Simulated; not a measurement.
Step by step: formation energy of the neutral 2 P_Si in Si (diamond, Fd-3m)

Consider the formation energy of the neutral 2 P_Si in Si (diamond, Fd-3m). Reaction: 2 P (black phosphorus) + 46 Si (diamond) → cell A.

A: a supercell of 48 sites of Si (diamond, Fd-3m) with two times P on a Si site (4 Si at 2.29 Å); the closest two of these centres are 3.8 Å apart; the cell measures only 5.42 × 5.42 × 32.5 Å, so with their periodic images the P atoms fill a whole (001) atomic layer, and the energy is that of such a layer per two P, not of an isolated pair; spin state with PBE: run without spin.

Setting: static, neutral cells (PAW) whose structures rest at the PBE+D3(BJ) level. The program runs with its default PAW set. Other levels take these structures. The lattices are those relaxed with PBE+D3(BJ), so at other levels the solids can be strained, which adds to the spread. Larger cells are relaxed from a start prepared with the learned potential CHGNet, on a coarser mesh till forces fall under 0.03 eV/Å, which some starts already meet. A dispersion term (D3(BJ), or D4 for r2SCAN) was computed beside these levels and is taken off wherever the name lacks it. The PAW files were made for PBE and serve at the other functionals too. Space groups of crystals are read within 0.01 Å. Mesh and cell size may move defect energies by 0.1 eV or more. Cell A has symmetry P-4m2 within 0.02 Å and got no random move, so less symmetric positions, which may lie lower, weren't tried.

Total energies of the cells in eV, at zero smearing width. They compare only within one column; the weights balance every element.

| cell | atoms | weight | PBE | PBEsol |
|---|---|---|---|---|
| A: Si:2 P_Si | 48 | +1 | -30757.93313 | -30068.32411 |
| P (black phosphorus) | 4 | −1/2 | -3022.56607 | -2960.14376 |
| Si (diamond) | 48 | −23/24 | -30518.63621 | -29831.57340 |

PBE: (-30757.93313) − 1/2 × (-3022.56607) − 23/24 × (-30518.63621) = 0.376 eV.

PBEsol: (-30068.32411) − 1/2 × (-2960.14376) − 23/24 × (-29831.57340) = 0.339 eV.
